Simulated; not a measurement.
## The (100) surface of bcc W in its 1x1 cell (the real clean face reconstructs), outermost plane spacing 1.59 Å in the ideal cut

Calculation: PBE (plane waves to 420 eV, PAW).

Slab: 8 atoms, 11.1 Å thick at the start; k 12x12x1, smearing 0.1 eV, dipole-corrected; all atoms relaxed; start symmetry kept, larger cells not searched; no spin, no spin-orbit, no U.

The surface energy (mean of both faces) comes out as 4.02 J/m² and the surface energy before relaxation is 4.29 J/m². The work function of the top face comes out as 4.10 eV and the energy released by relaxation comes out as 0.34 eV. The cost is very roughly 3.0 core-minutes.
